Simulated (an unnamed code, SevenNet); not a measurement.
# CoGe (C2/m, No. 12, 8 atoms in the cell; start mp-21237): properties by level of theory

| level (code) | volume per atom (Å³/atom) | formation enthalpy (eV/atom) |
|---|---|---|
| SevenNet-0 | 13.29 | -0.268 |
| PBE-D3(BJ) (unnamed code) | 12.93 | -0.272 |
| PBE-D4 (unnamed code) | 12.95 | -0.274 |

Caveats: the relaxation could not lower the start's symmetry, so the cell can be a saddle point above a distorted one (SevenNet-0, PBE-D3(BJ), PBE-D4). The unnamed code's density-functional and Hartree–Fock values are scalar-relativistic unless marked +SOC, with PAW data made under PBE.

The crystal itself was run without spin with PBE-D3(BJ), PBE-D4; a magnetic state was not tried in these runs.

Static lattice: no zero-point or thermal effects.

A start named mp-… is a Materials Project structure, which need not be a measured phase.

The unnamed code is a quantum-chemistry and plane-wave program.
